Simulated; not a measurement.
Band offset of GaAs/GaAs0.375P0.625 (001) on GaP by the potential line-up, from a (001) superlattice of 6 double layers of GaAs and 6 of GaAs0.375P0.625 (both in the zinc blende type), in-plane lattice that of GaP; the cell holds Ga48As33P15 (the alloy is one fixed pattern in a 16-atom cell, repeated, and so ordered). Offsets are the edge of GaAs0.375P0.625 less that of GaAs.

Values marked by level come from PBE (plane waves to 420 eV, PAW); HSE06 (plane waves to 420 eV, PAW). Geometries and values that name no level are of the first. Scalar-relativistic, without spin–orbit coupling; PBE gaps are too small against experiment. Its k-point mesh 4×4×1, Fermi–Dirac width 0.01 eV. HSE06 ran on meshes of its own (5×5×4, 2×2×3); its edges and gaps are taken over the mesh and over extra points off it, mostly where PBE has its edges.

```json
[
 {"quantity (eV)": "valence edge over the bulk's mean potential (HSE06)", "GaAs": "1.722", "GaAs0.375P0.625": "2.476"},
 {"quantity (eV)": "conduction edge over the same (HSE06)", "GaAs": "2.943", "GaAs0.375P0.625": "4.339"}
]
```

In the superlattice the mean electrostatic potential energy in GaAs0.375P0.625 lies -1.105 eV against that in GaAs (PBE).

Problem. Work out the offsets and the type of alignment.

Solution. Valence: 2.476 − (1.722) + (-1.105) = -0.351 eV. Conduction: 4.339 − (2.943) + (-1.105) = +0.291 eV. The junction is type I (straddling).
